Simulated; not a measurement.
Consider the following.

```xyz
3
Lattice="3.6294 -0.0136 -0.0357 -1.8265 3.2399 0.0552 -0.0576 0.0697 6.1208" Properties=species:S:1:pos:R:3 pbc="T T T"
Zr     0.0000     0.0000     0.0000
Se     0.0010     2.1231     1.6498
Se     1.7442     1.1728     4.4905
```

No spin polarisation.

The values are results of PBE-D3(BJ), PAW, 420 eV (spin-orbit coupling left out), not measurements. k-mesh 14×14×8 (Γ-centred); smearing 0.05 eV (Fermi–Dirac).

Predict the pressure (mean of the normal stresses, compression positive).

1.1 GPa.

Predict the band gap.

Zero.

What is the computed space group?

P-1 (No. 2).

The cells carry an imposed strain or load. Stability against distortions was not tested. The final runs are not spin-polarised. The cell was made from ZrSe$_{2}$ in the CdI2 type structure (space group P-3m1, No. 164; layered, stacked along the Cartesian z axis) by this change: strain tensor (xx, yy, zz, yz, xz, xy) = (−2.83, −0.05, +1.48, +1.16, −0.96, −0.37) %. The zero or small gap of ZrSe2 can change with the level of theory.
